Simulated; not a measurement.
Input:

End structure of monolayer 1T HfS2 under -4 % biaxial strain:

```
CELL_PARAMETERS angstrom
      3.50550     0.00000     0.00000
     -1.75275     3.03586     0.00000
      0.00000     0.00000    22.00000
ATOMIC_POSITIONS crystal
  Hf 0.00000 0.00000 0.50000
  S  0.33333 0.66667 0.56866
  S  0.66667 0.33333 0.43134
```

Model: 3-atom slab, 12x12x1 mesh, Fermi-Dirac 0.025 eV, dipole correction, all atoms relaxed; held to the start's symmetry, so lower structures may exist; no spin, no spin-orbit, no U.

What is the computed gap of the slab on its k-mesh (PBE run with an electronic-structure code)?

0.76 eV

Predict the highest filled level below the top vacuum level from PBE.

6.05 eV
